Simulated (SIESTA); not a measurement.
**Converging the k-point mesh: ZrO2 (I4mm, 3 atoms in the cell)**

```
ZrO2
1.0
    0.00000     2.55773     2.55773
    2.55773     0.00000     2.55773
    2.55773     2.55773     0.00000
Zr O
1 2
Cartesian
  0.00000   0.00000   0.05000
  1.27886   1.27886   1.27886
  3.83659   3.83659   3.83659
```

Method: GGA PBE, numerical atomic orbitals TZP, PseudoDojo PBE standard norm-conserving potentials (rewritten from UPF to PSML) (SIESTA).

Base settings: XC.functional = GGA; XC.authors = PBE; potentials = PseudoDojo PBE standard; PAO.BasisSize = TZP; PAO.EnergyShift = 0.005 Ry; MeshCutoff = 300 Ry; kgrid.MonkhorstPack = 4 4 4; OccupationFunction = FD; ElectronicTemperature = 0.01 eV; MaxSCFIterations = 150.

Only quantities that move along the ladder and can be compared are tabulated.

The starting cell has typed, rounded lattice constants, without a prior relaxation at this level. Its lattice was rescaled by up to half a per cent. One atom was moved a little off its site on purpose. Values carry the incompleteness of an atom-centred basis.

Steps (kgrid.MonkhorstPack): 2 2 2; 3 3 3; 4 4 4; 5 5 5; 6 6 6; 7 7 7; 8 8 8; 9 9 9; 10 10 10; 11 11 11; 12 12 12; 13 13 13; 14 14 14; 16 16 16; 18 18 18; 20 20 20; 22 22 22; 24 24 24.

### Question
What is the coarsest kgrid.MonkhorstPack that holds the forces within 0.02 eV/Å of the last step, with all finer ones?

### Answer
4 4 4; the step before is off by 0.030 eV/Å.

### Question
What is the coarsest kgrid.MonkhorstPack that holds the pressure within 0.5 GPa of the last step, with all finer ones?

### Answer
3 3 3; the step before is off by 3.9 GPa.

```csv
kgrid.MonkhorstPack,free energy less the last step's (meV/atom),pressure (GPa),largest difference of a force vector from the last step's (eV/Å),gap on the mesh (eV)
2 2 2,222.01,6.37,0.432,2.743
3 3 3,0.39,2.68,0.030,3.619
4 4 4,2.33,2.52,0.004,3.079
5 5 5,-0.30,2.45,0.001,3.274
6 6 6,0.01,2.50,0.000,3.082
7 7 7,0.02,2.48,0.000,3.168
8 8 8,0.00,2.49,0.000,3.082
9 9 9,0.01,2.49,0.000,3.131
10 10 10,0.00,2.49,0.000,3.082
11 11 11,0.00,2.49,0.000,3.113
12 12 12,0.00,2.49,0.000,3.082
13 13 13,0.00,2.49,0.000,3.104
14 14 14,0.00,2.49,0.000,3.082
16 16 16,0.00,2.49,0.000,3.082
18 18 18,0.00,2.49,0.000,3.082
20 20 20,0.00,2.49,0.000,3.082
22 22 22,0.00,2.49,0.000,3.082
24 24 24,0.00,2.49,0.000,3.082
```

The gap on the mesh jumps up and down from mesh to mesh; it is no smooth measure of convergence.
